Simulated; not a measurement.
A run: HgS with a change (uniaxial strain ε_xx = +1.67 %); Kohn–Sham DFT with the PBE functional, run with PAW and 420 eV plane waves, no spin-orbit coupling, earlier PAW set.

Input:

Input:
```yaml
crystal:
  lattice:
    - [4.5413314508, 0, 0]
    - [-2.2706657254, 3.8683076654, 0]
    - [0, 0, 9.7590773359]
  atoms:
    - { symbol: Hg, position: [0.7694798115, 0, 0.6666666667] }
    - { symbol: Hg, position: [0, 0.7694798115, 0.3333333333] }
    - { symbol: Hg, position: [0.2305201885, 0.2305201885, 0] }
    - { symbol: S, position: [0.4466552528, 0, 0.1666666667] }
    - { symbol: S, position: [0, 0.4466552528, 0.8333333333] }
    - { symbol: S, position: [0.5533447472, 0.5533447472, 0.5] }
basis: { ecutwfc: 420, ecutrho_ratio: 4, xc_grid: 2, fft_grid_basis: typed }
kpoints: { mp_grid: { grid: [9, 9, 4] } }
hamiltonian:
  xc: pbe
  dispersion: none
  pseudopotentials: { paw: { folder: ./paw }, kind: paw }
scf: { occupations: { method: fermi_dirac, width: 0.05 }, convergence: { dr2_threshold: 0.0000000006 } }
relax: { f_tol: 0.005, max_steps: 50 }
output: { forces: true, stress: true }
checkpoint: { write: state.ck, write_every: 1000 }
```

Output (explanatory and most iteration lines left out):

```
Relaxation: its limit of steps is 50 (relax.max_steps)
Pseudopotential: Hg, paw, valence charge 20
Pseudopotential: S, paw, valence charge 6
Crystal: 6 atoms, lattice volume = 171.440 Å³
Basis set: ecut = 420 eV, 3343 PW (Γ), exchange–correlation on 64×60×144 points (8 copies of the dense FFT grid, shifted against one another)
Bands: 47, of which v1, the nominal top of the filled ones, is band 39 counted from 1 (38 counted from 0)
Symmetry: 2 space group operations
Space group: C2 (ITA 5), of the structure as read, at distance tolerance 5.6e-5 Å
k-points: 95 of 324 (time reversal used)
Functional: x = pbe(κ = 0.804, μ = 0.2195149727645171), c = pbe(β = 0.06672455060314922)
SCF iter   1: F=—  HF=-44154.148641 eV  |F-HF|=—  |Δ(HF+E_count)|=         —  Δρ=2.85e-2  dr2=1.43e0  ethr=3.10e-3  ⟨swp⟩=9.6  Hψ=20483  notcnv=0  defer=17
SCF iter   2: F=—  HF=-44153.875956 eV  |F-HF|=—  |Δ(HF+E_count)|=   2.73e-1  Δρ=1.51e-2  dr2=3.28e-1  ethr=1.83e-3  ⟨swp⟩=2.1  Hψ=5692  notcnv=0  defer=323
SCF 1 converged in 11 iterations: F = -44153.813963 eV  dr2 = 2.64e-11
relax step   1: F+E_penalty+E_count = -44153.81396336 eV  Δ(F+E_penalty+E_count) = +0.000e0 eV  max|allowed force component| = 1.924e-1 eV/Å  Δτ_max = 0.0000 Å  (11 SCF iters, accepted)
Crystal: 6 atoms, lattice volume = 171.440 Å³
SCF iter   1: F=—  HF=-44153.819049 eV  |F-HF|=—  |Δ(HF+E_count)|=         —  Δρ=9.85e-4  dr2=9.94e-4  ethr=1.21e-6  ⟨swp⟩=3.0  Hψ=16367  notcnv=0  defer=305
SCF iter   2: F=—  HF=-44153.818895 eV  |F-HF|=—  |Δ(HF+E_count)|=   1.54e-4  Δρ=5.05e-4  dr2=1.96e-4  ethr=1.21e-6  ⟨swp⟩=2.9  Hψ=6672  notcnv=0  defer=305
SCF 2 converged in 8 iterations: F = -44153.819146 eV  dr2 = 1.20e-10
relax step   2: F+E_penalty+E_count = -44153.81914641 eV  Δ(F+E_penalty+E_count) = -5.183e-3 eV  max|allowed force component| = 1.779e-2 eV/Å  Δτ_max = 0.0256 Å  (8 SCF iters, accepted)
Crystal: 6 atoms, lattice volume = 171.440 Å³
SCF iter   1: F=—  HF=-44153.819334 eV  |F-HF|=—  |Δ(HF+E_count)|=         —  Δρ=7.58e-4  dr2=4.15e-4  ethr=5.95e-6  ⟨swp⟩=3.1  Hψ=10037  notcnv=0  defer=307
SCF iter   2: F=—  HF=-44153.819280 eV  |F-HF|=—  |Δ(HF+E_count)|=   5.35e-5  Δρ=4.06e-4  dr2=1.21e-4  ethr=5.32e-7  ⟨swp⟩=2.4  Hψ=7237  notcnv=0  defer=307
SCF 3 converged in 8 iterations: F = -44153.819500 eV  dr2 = 1.62e-10
relax step   3: F+E_penalty+E_count = -44153.81949954 eV  Δ(F+E_penalty+E_count) = -3.531e-4 eV  max|allowed force component| = 1.354e-2 eV/Å  Δτ_max = 0.0113 Å  (8 SCF iters, accepted)
Crystal: 6 atoms, lattice volume = 171.440 Å³
SCF iter   1: F=—  HF=-44153.819278 eV  |F-HF|=—  |Δ(HF+E_count)|=         —  Δρ=5.54e-4  dr2=2.43e-4  ethr=2.11e-6  ⟨swp⟩=3.0  Hψ=9971  notcnv=0  defer=307
SCF iter   2: F=—  HF=-44153.819241 eV  |F-HF|=—  |Δ(HF+E_count)|=   3.73e-5  Δρ=2.99e-4  dr2=6.70e-5  ethr=3.12e-7  ⟨swp⟩=1.8  Hψ=5576  notcnv=0  defer=307
SCF 4 converged in 7 iterations: F = -44153.819465 eV  dr2 = 5.20e-10
relax step   4: F+E_penalty+E_count = -44153.81946479 eV  Δ(F+E_penalty+E_count) = +3.476e-5 eV  max|allowed force component| = 1.898e-2 eV/Å  Δτ_max = 0.0093 Å  (7 SCF iters, rejected (line search))
Crystal: 6 atoms, lattice volume = 171.440 Å³
SCF iter   1: F=—  HF=-44153.819370 eV  |F-HF|=—  |Δ(HF+E_count)|=         —  Δρ=3.17e-4  dr2=8.31e-5  ethr=1.01e-6  ⟨swp⟩=3.0  Hψ=9388  notcnv=0  defer=307
SCF iter   2: F=—  HF=-44153.819365 eV  |F-HF|=—  |Δ(HF+E_count)|=   4.91e-6  Δρ=1.71e-4  dr2=2.24e-5  ethr=1.06e-7  ⟨swp⟩=1.5  Hψ=6096  notcnv=0  defer=307
SCF 5 converged in 7 iterations: F = -44153.819585 eV  dr2 = 1.96e-10
relax step   5: F+E_penalty+E_count = -44153.81958541 eV  Δ(F+E_penalty+E_count) = -8.587e-5 eV  max|allowed force component| = 4.301e-4 eV/Å  Δτ_max = 0.0040 Å  (7 SCF iters, accepted)
SCF converged after 7 iterations
Free energy (F): -44153.819585 eV
Internal energy: -44153.819585 eV  (E = F + TS)
E sigma→0 (E₀):  -44153.819585 eV
Fermi energy:    7.041822 eV
--- Forces (eV/Å), atoms counted from 1 ---
  atom   1  Hg    -0.00043043     0.00000000    -0.00000000
  atom   2  Hg    -0.00023588     0.00022921     0.00007510
  atom   3  Hg    -0.00023588    -0.00022921    -0.00007510
  atom   4  S      0.00008685     0.00000000     0.00000000
  atom   5  S      0.00040681    -0.00007949     0.00042369
  atom   6  S      0.00040681     0.00007949    -0.00042369
--- Stress (GPa, compression-positive) ---
       -0.186380       0.000000      -0.000000
        0.000000      -0.043088       0.043409
       -0.000000       0.043409      -0.052518
  P = ⅓ Tr σ = -0.0940 GPa (-0.940 kbar)
--- Relaxed structure (5 steps of the walk, 4 accepted, 0 SCFs on fresh bases) ---
  atoms:
    - { symbol: Hg, position: [0.7744834433924255, 0.0, 0.6666666666666667] }
    - { symbol: Hg, position: [-0.0021195311067528366, 0.7717165326730543, 0.3331108855219372] }
    - { symbol: Hg, position: [0.22616393622019287, 0.22828346732694568, 0.00022244781139624101] }
    - { symbol: S, position: [0.4391086673587506, 0.0, 0.16666666666666669] }
    - { symbol: S, position: [0.004203565606887699, 0.4460436470783916, 0.8333204474909254] }
    - { symbol: S, position: [0.558159918528496, 0.5539563529216084, 0.500012885842408] }
```

With Hg present, leaving out spin-orbit coupling can change the band edges. Stability against distortions was not tested. The cell was made from HgS (space group P3_221, No. 154; made of chains) by this change: uniaxial strain ε_xx = +1.67 %. No dispersion term is included, though the crystal is made of layers, chains or molecules, so its spacings can come out too wide.
